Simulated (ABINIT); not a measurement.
ABINIT run on a sheet of ZrSe₂ (3 atoms in the cell): self-consistent single point.

Method of the run: PBE, norm-conserving pseudopotentials (PseudoDojo nc-sr-05 PBE standard) (plane waves; ABINIT).

The change in words: lattice scaled in the plane by 0.98. Reference geometry:
```
ZrSe2
1.0
    3.73673     0.00000     0.00000
   -1.86837     3.23611     0.00000
    0.00000     0.00000    17.09987
Zr Se
1 2
Direct
  0.00000   0.00000   0.50000
  0.33333   0.66667   0.59064
  0.66667   0.33333   0.40936
```

Reference input (self-consistent single point, DFT, PBE, plane waves, norm-conserving pseudopotentials (PseudoDojo nc-sr-05 PBE standard)): pseudos = [Zr.upf, Se.upf]; ecut = 43 Ha; occopt = 7; tsmear = 0.00499791 Ha; ngkpt = 7 7 1; nshiftk = 1; shiftk = 0 0 0; potentials = PseudoDojo nc-sr-05 PBE standard; nband = 29; kptopt = 1; nstep = 100; toldfe = 1e-09 Ha. This run's input differs from it in these lines:

```diff
@@ -5,4 +5,4 @@
 rprim
-         7.0614022925    0.0000003978    0.0000000000
-        -3.5307014908    6.1153535728    0.0000000000
+         6.9201740564    0.0000007668    0.0000000000
+        -3.4600876922    5.9930461480    0.0000000000
          0.0000000000    0.0000000000   32.3140710667
@@ -14,4 +14,4 @@
          0.0000000000    0.0000000000   16.1570355334
-        -0.0000002297    4.0769025144   19.0859829348
-         3.5307010314    2.0384514561   13.2280881319
+        -0.0000004427    3.9953643543   19.0859829348
+         3.4600868068    1.9976825605   13.2280881319
 ecut 43
```

Log, with long lists cut:

```
--- !BeginCycle
solver: {iscf: 7, nstep: 100, nline: 4, wfoptalg: 0, }
tolerances: {toldfe: 1.00E-09, }
...

     iter   Etot(hartree)      deltaE(h)  residm     vres2
 ETOT  1  -288.85449992771    -2.889E+02 2.145E+00 1.480E+04
 ETOT  2  -293.02647247215    -4.172E+00 8.405E-02 2.330E+03
 ETOT  3  -293.20544928090    -1.790E-01 3.058E-02 1.711E+03
 ETOT  4  -293.21847400114    -1.302E-02 4.703E-03 1.181E+03
 ETOT  5  -293.22518511607    -6.711E-03 1.675E-03 9.328E+02
   [... 69 lines left out ...]
 ETOT 75  -293.23491092658     8.228E-09 8.692E-10 1.241E-02
 ETOT 76  -293.23491094202    -1.543E-08 2.476E-08 1.145E-02
 ETOT 77  -293.23491094285    -8.306E-10 2.085E-09 7.353E-03
 ETOT 78  -293.23491094348    -6.342E-10 3.628E-08 5.080E-03
 At SCF step   78, etot is converged :
  for the second time, diff in etot=  6.342E-10 < toldfe=  1.000E-09

 Cartesian components of stress tensor (hartree/bohr^3)
  sigma(1 1)= -1.17212670E-04  sigma(3 2)=  0.00000000E+00
  sigma(2 2)= -1.17212670E-04  sigma(3 1)=  0.00000000E+00
  sigma(3 3)= -9.05165328E-05  sigma(2 1)= -2.03979227E-14

 ----iterations are completed or convergence reached----

 reduced coordinates (array xred) for    3 atoms
       0.000000000000      0.000000000000      0.500000000002
       0.333333333333      0.666666666667      0.590640000000
       0.666666666667      0.333333333333      0.409360000003
 cartesian forces (eV/Angstrom) at end:
    1      0.00000000000000    -0.00000000000000    -0.00000000000000
    2      0.00000000000000     0.00000000000000     1.07043592172709
   [... lines left out ...]
 Fermi (or HOMO) energy (eV) =  -1.17480   Average Vxc (eV)=  -4.31376
   [... lines left out ...]
total_energy        : -2.93234910943480E+02
total_energy_eV     : -7.97932772283595E+03
band_energy         : -4.94023468083422E+01
...

-Cartesian components of stress tensor (GPa)         [Pressure=  3.1867E+00 GPa]
- sigma(1 1)= -3.44851523E+00  sigma(3 2)=  0.00000000E+00
- sigma(2 2)= -3.44851523E+00  sigma(3 1)=  0.00000000E+00
- sigma(3 3)= -2.66308789E+00  sigma(2 1)= -6.00127505E-10

 Calculation completed.
```

The run converged in 78 iterations. Against the reference run the free energy rises by 43.7 meV/atom, and the largest force goes from 0.630 to 1.070 eV/Å. The reference run has a gap of 0.49 eV on the mesh. No gap was read off for this run, since the smearing leaves levels near the Fermi energy partly filled; that alone doesn't show that the gap has closed.

The starting cell was generated: these elements placed on a structure prototype, without a prior relaxation; it need not be a known phase or ordering of this composition. Its lattice was rescaled in the plane by a random factor within 2.5 % of one. For this run, on top of that: lattice scaled in the plane by 0.98. Forces in this geometry exceed 1 eV/Å.

Cost on one core of a shared machine: roughly 10 min.
